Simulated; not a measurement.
Consider NbN in the rock salt structure (space group Fm-3m, No. 225; a = 4.4122 Å; relaxed with 0.1 eV smearing). Axes: x, y, z lie along the cube axes.

Level of theory: r2SCAN (PAW; 500 eV plane waves; no SOC), earlier PAW set.

For the base:

- Pressure: 0.0 GPa
- Shortest interatomic distance: 4.169 bohr

Now apply this change: uniaxial strain ε_xx = −2.21 %, all other strain components held at zero; the atoms relax in the strained cell.

Task: Estimate the effect on the pressure, energy relative to the base and shortest interatomic distance.

Result: The pressure (mean of the normal stresses, compression positive) goes from zero to 8.0 GPa; the energy goes up by 12 meV/atom; the shortest interatomic distance falls by 0.092 bohr, from 4.169 bohr to 4.077 bohr.

No phonon test of stability was made. All final runs are without spin polarisation.
